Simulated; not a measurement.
```yaml
crystal:
  lattice:
    - [2.79504, 1.54963, 4.43812]
    - [-2.57304, 1.54963, 4.30177]
    - [0.11100, -3.09926, 4.36995]
  atoms:
    - { symbol: La, position: [0.25080, 0.25040, 0.25033] }
    - { symbol: La, position: [0.74920, 0.74960, 0.74967] }
    - { symbol: Al, position: [0.00000, 0.00000, 0.00000] }
    - { symbol: Al, position: [0.50000, 0.50000, 0.50000] }
    - { symbol: O, position: [0.77271, 0.72740, 0.22111] }
    - { symbol: O, position: [0.29005, 0.76166, 0.73825] }
    - { symbol: O, position: [0.76781, 0.23939, 0.73231] }
    - { symbol: O, position: [0.22729, 0.27260, 0.77889] }
    - { symbol: O, position: [0.70995, 0.23834, 0.26175] }
    - { symbol: O, position: [0.23219, 0.76061, 0.26769] }
```

No spin polarisation.

Computed with r2SCAN (plane waves to 500 eV, PAW, no spin-orbit coupling). Γ-centred 8×8×8 mesh, Fermi–Dirac width 0.05 eV.

**Question.** Predict the smallest direct gap and band gap.

**Answer.** The smallest direct gap is 3.98 eV and the band gap is 3.87 eV.

The cells carry an imposed strain or load. Stability against distortions was not tested. The cell was made from LaAlO3 (space group R-3c, No. 167) by this change: tensor shear ε_xz = +2.54 %.

The program is an electronic-structure code.
